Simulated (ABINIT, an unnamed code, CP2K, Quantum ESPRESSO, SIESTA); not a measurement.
Code comparison for Lu3TlC (Pm-3m, 5 atoms in the cell)

Self-consistent single point.

```xyz
5
Lattice="4.7461 0.0000 0.0000 0.0000 4.7461 0.0000 0.0000 0.0000 4.7461" Properties=species:S:1:pos:R:3 pbc="T T T"
Lu     2.3730     0.0000     2.3730
Lu     0.0000     2.3730     2.3730
Lu     2.3730     2.3730     0.0000
Tl     0.0000     0.0000     0.0000
C      2.3730     2.3730     2.3730
```

All programs got the same cell, k-point mesh and kind of occupations (in the unnamed code's words: kpoints.mp_grid.grid = 5 5 5; scf.occupations.method = gaussian; scf.occupations.width = 0.136 eV); potentials, basis and cutoffs are each program's usual ones.

| code | model | pressure (GPa) | k-points | cutoff |
|---|---|---|---|---|
| SIESTA | GGA PBEsol, numerical atomic orbitals DZP, PseudoDojo PBEsol standard norm-conserving potentials (rewritten from UPF to PSML) | -4.58 | 63 | grid 400 Ry |
| CP2K | PBEsol, GPW, DZVP-MOLOPT-SR-GTH basis, GTH-PBE potentials (GTH_POTENTIALS) | -1.53 | 63 | grid 500 Ry |
| unnamed code | PBEsol, PAW files made with PBE | -1.95 | 10 | default |
| ABINIT | PBEsol, PAW (JTH v2.0 PBE PAW, files made for PBE) | -1.95 | 10 | 24 Ha |
| Quantum ESPRESSO | PBEsol, PSlibrary ultrasoft (PBE) pseudopotentials | -2.75 | 10 | 50 Ry |

The spread over the programs that give each value: pressure within 3.05 GPa.

The starting cell comes from a database of computed structures (which also holds hypothetical and non-ambient phases and stackings), without a prior relaxation at this level. On the unnamed code's run: Spin-orbit coupling is off.

**Question.** Why do the programs differ, and what cannot be compared?

**Answer.** Differences of this kind can come from the potentials, where these differ, and from what each basis and cutoff leave unconverged. The valence holds different numbers of electrons (SIESTA 92, CP2K 92, the unnamed code 92, ABINIT 92, Quantum ESPRESSO 50). The zero of total energies and Fermi levels follows the potentials and each program's conventions, so they are not compared here. SIESTA and CP2K use small atom-centred bases, whose incompleteness enters pressures, forces and empty levels differently from a plane-wave cutoff. The unnamed code's pressure is given at a fixed set of plane waves, as the other plane-wave codes print theirs; with its correction for the finite basis it is -1.87 GPa. The programs reduce the same mesh by symmetry to different extents, which changes the work and not the result. In the pressure, SIESTA (by 2.63) lies more than 1 GPa from the median of the plane-wave programs.

Left out of this page: Elk (stopped by limits of time or memory); FLEUR (not drawn, or without a comparable value).

Keys are those of the unnamed code.
